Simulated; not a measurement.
The parent structure is W in the bcc (W type) structure (space group Im-3m, No. 229; a = 3.135 Å; relaxed with 0.1 eV smearing). Axes: x, y, z lie along the cube axes.

Calculations: LDA, no spin-orbit coupling.

Strains are applied to the cell and any free atomic positions relax.

One change was made to it. Results:

```tsv
quantity	base	after
shortest interatomic distance	271.5 pm	271.0 pm
energy relative to the base (free energy F)	0 meV/atom	+0.2 meV/atom
pressure (mean of the normal stresses, compression positive)	0.0 GPa	0.0 GPa
```

Task: Which change produced these results?
A) tensor shear ε_xy = +2.00 %
B) tensor shear ε_xy = +0.86 %
C) tensor shear ε_xy = +1.14 %
D) tensor shear ε_xy = +0.29 %

Result: D, tensor shear ε_xy = +0.29 %. For comparison, the energy relative to the base in the other runs: tensor shear ε_xy = +1.14 % gives +3.8 meV/atom; tensor shear ε_xy = +2.00 % gives +12 meV/atom; tensor shear ε_xy = +0.86 % gives +2.1 meV/atom.

Whether these cells are dynamically stable was not tested. The final runs are not spin-polarised.
